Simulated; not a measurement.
**A computed series for PtS2: pressure series**

Consider PtS2 in the CdI2 type structure (space group P-3m1, No. 164; a = 3.5836 Å, c = 4.6564 Å; layered, stacked along the Cartesian z axis).

Cell and atoms are relaxed at each pressure.

Method: PBE-D3(BJ) (plane waves to 420 eV, PAW, no SOC).

Candidates:
(a) pressure 3 GPa
(b) pressure 1.5 GPa
(c) pressure 7.5 GPa
(d) pressure 10 GPa

For the base:

| Item | Value |
|---|---|
| c/a ratio | 1.299 |

Order them by c/a ratio, highest first.

(b) pressure 1.5 GPa (1.265), (a) pressure 3 GPa (1.244), (c) pressure 7.5 GPa (1.208), (d) pressure 10 GPa (1.195)

Load acts through the strain it causes; cell and atoms are relaxed under it. No phonon test of stability was made. Competing high-pressure phases were not computed. The final runs are not spin-polarised.

The program is a quantum-chemistry and plane-wave code.
